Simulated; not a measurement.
Start from AgCl in the rock salt structure (space group Fm-3m, No. 225; a = 5.611 Å). Axes: x, y, z lie along the cube axes.

Method: PBE (PAW; 420 eV plane waves; without spin-orbit coupling).

The change: uniaxial strain ε_zz = −1.50 %, all other strain components held at zero; the atoms relax in the strained cell.

Predict the stress tensor and what it implies for the stiffness.

Stress of the strained cell less that of the base (GPa, compression positive):
```
   0.58    0.00    0.00
   0.00    0.58    0.00
   0.00    0.00    0.88
```

Then −Δσ_ii/ε with ε = -0.0150 gives secant stiffness values (nonlinear terms included at this strain): C33 ≈ 59 GPa, C13 ≈ 39 GPa and C23 ≈ 39 GPa.

Stability against distortions was not tested.
